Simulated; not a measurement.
Start from KZnF$_{3}$ in the cubic perovskite structure (space group Pm-3m, No. 221; a = 4.127 Å). Axes: x, y, z lie along the cube axes.

Structures relaxed with plane-wave PAW DFT at the PBE level (unnamed code 420 eV), scalar-relativistic without spin-orbit coupling.

Base:

Simulated powder pattern, Co Kα, λ = 1.79026 Å (kinematic, ideal powder, no thermal factors, no anomalous dispersion; the 10 strongest lines at most, above 2 %, up to 2θ = 90°):

```
2θ (°)  I/Imax (%)    hkl
------  ----------  -----
25.05           36  (100)
35.72          100  (110)
44.13          3.2  (111)
51.41           58  (200)
58.02           15  (210)
64.18           36  (211)
75.67           33  (220)
81.18          6.9  (221)
86.60           16  (310)
```

After one change:

Simulated powder pattern, Co Kα, λ = 1.79026 Å (kinematic, ideal powder, no thermal factors, no anomalous dispersion; the 10 strongest lines at most, above 2 %, up to 2θ = 90°):

| 2θ (°) | I/Imax (%) |
|---|---|
| 24.52 | 19 |
| 25.68 | 35 |
| 35.80 | 100 |
| 36.63 | 47 |
| 50.25 | 32 |
| 52.77 | 54 |
| 63.78 | 18 |
| 65.41 | 34 |
| 75.85 | 33 |
| 77.88 | 15 |

**Question.** Name the change that was made.
A. biaxial strain −0.60 %, plane normal [001], relaxed out of plane
B. biaxial strain −3.00 %, plane normal [001], relaxed out of plane
C. biaxial strain −2.40 %, plane normal [001], relaxed out of plane
D. biaxial strain −1.80 %, plane normal [001], relaxed out of plane

**Answer.** C, biaxial strain −2.40 %, plane normal [001], relaxed out of plane. Its volume per atom is 13.68 Å³ against 14.06 Å³, and its space group is P4/mmm (No. 123).

No phonon test of stability was made. Many cubic perovskites are stable only at high temperature; tilts and polar distortions were not tested.
